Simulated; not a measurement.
A self-consistent single point of SrCa3 (P1, 4 atoms in the cell) with the unnamed code.

Method: LDA (PW92) with spin-orbit coupling, PAW files made with PBE (plane waves; the unnamed code).

```xyz
4
Lattice="0.0000 4.5179 4.5179 4.5179 0.0000 4.5179 4.5179 4.5179 0.0000" Properties=species:S:1:pos:R:3 pbc="T T T"
Sr    -0.0328     0.0012     0.0113
Ca     2.2909     2.2086     2.2482
Ca     6.7538     6.7893     6.7526
Ca     4.5418     4.5545     4.5415
```

Reference input (self-consistent single point, DFT, LDA (PW92), plane waves, PAW files made with PBE): basis.ecutwfc = 420 eV; kpoints.mp_grid.grid = 3 3 3; hamiltonian.xc = lda; hamiltonian.pseudopotentials = {kind: paw} (the program's default PAW files); scf.occupations.method = gaussian; scf.occupations.width = 0.2 eV. This run's input differs from it in these lines:

Unnamed-code input:
```diff
@@ -16,3 +16,6 @@
   xc: lda
-  pseudopotentials: { paw: { folder: ./paw }, kind: paw }
+  pseudopotentials: { paw: { folder: ./paw }, kind: paw_fr }
+magnetization:
+  noncollinear: true
+  spin_orbit: true
 scf:
```

Log, with long lists cut:

```
SCF iter   1: F=—  HF=-8762.526245 eV  |F-HF|=—  |Δ(HF+E_count)|=         —  Δρ=4.67e-3  dr2=3.71e-2  dr2_m=0.00e0 (ungated)  ethr=3.10e-3  |M|=0.00e0 ∫|m|=0.00e0 μB  |m|>n=0.0e0 m-floor=0.0e0 τ_xc=0.0e0  β_m=0.30  ⟨swp⟩=14.6  Hψ=9133  notcnv=0
all-band conjugate gradients solve this SCF's bands
automatic band count: the SCF goes on with 56 bands, as 48 were too few: the levels above may hold too much charge
preconditioner: auto → Kerker (q_TF=auto, 2.115 Å⁻¹)
   [... lines left out ...]
SCF iter   8: F=—  HF=-8762.559816 eV  |F-HF|=—  |Δ(HF+E_count)|=   1.98e-7  Δρ=6.55e-6  dr2=2.18e-7  dr2_m=0.00e0 (ungated)  ethr=3.21e-9  |M|=0.00e0 ∫|m|=0.00e0 μB  |m|>n=0.0e0 m-floor=0.0e0 τ_xc=0.0e0  β_m=0.99  ⟨swp⟩=2.0  Hψ=914  notcnv=0
SCF iter   9: F=-8762.559816 eV  HF=-8762.559816 eV  |F-HF|=9.39e-9  |Δ(HF+E_count)|=   4.09e-8  Δρ=1.75e-6  dr2=1.41e-8  dr2_m=0.00e0 (ungated)  ethr=2.50e-10  |M|=0.00e0 ∫|m|=0.00e0 μB  |m|>n=0.0e0 m-floor=0.0e0 τ_xc=0.0e0  ⟨swp⟩=10.0  Hψ=3783  notcnv=0
SCF 1 converged in 9 iterations: F = -8762.559816 eV  dr2 = 1.41e-8
Magnetization: |M| = 0.0000 μB,  M = (+0.0000, +0.0000, +0.0000) μB
Absolute magnetization: 0.0000 μB (∫|m|)
  site 0: m = (+0.0000, +0.0000, +0.0000) μB, |m| = 0.0000 μB  (R = 1.59 Å)
  site 1: m = (+0.0000, +0.0000, +0.0000) μB, |m| = 0.0000 μB  (R = 1.58 Å)
  site 2: m = (+0.0000, +0.0000, +0.0000) μB, |m| = 0.0000 μB  (R = 1.59 Å)
  site 3: m = (+0.0000, +0.0000, +0.0000) μB, |m| = 0.0000 μB  (R = 1.58 Å)
Free energy (F): -8762.559816 eV
Internal energy: -8762.362663 eV  (E = F + TS)
E sigma→0 (E₀):  -8762.461239 eV
Entropy (-TS):   -0.197153 eV (-49.288 meV/atom)
Fermi energy:    4.724138 eV
--- Forces (eV/Å), atoms counted from 1 ---
  atom   1  Sr     0.06344517    -0.03473993    -0.04680397
  atom   2  Ca    -0.05320007     0.09038312     0.04218449
   [... lines left out ...]
  atom   4  Ca    -0.02389668    -0.07675647    -0.05700627
--- Stress (GPa, compression-positive) ---
       -1.972235      -0.009965       0.028291
       -0.009965      -1.979906      -0.018123
        0.028291      -0.018123      -1.981687
  P = ⅓ Tr σ = -1.9779 GPa (-19.779 kbar)
  The stress holds the Pulay correction. Without it, at fixed plane waves, as pw.x and ABINIT print it: P = -1.9827 GPa
```

The run converged in 9 iterations. Against the reference run the pressure stays at -1.98 GPa and the largest force stays at 0.113 eV/Å.

The starting cell comes from a database of computed structures (which also holds hypothetical and non-ambient phases and stackings), without a prior relaxation at this level. Its atoms were displaced at random from the sites of space group no. 225. The unnamed code's pressure includes its estimate of the finite-basis (Pulay) stress.
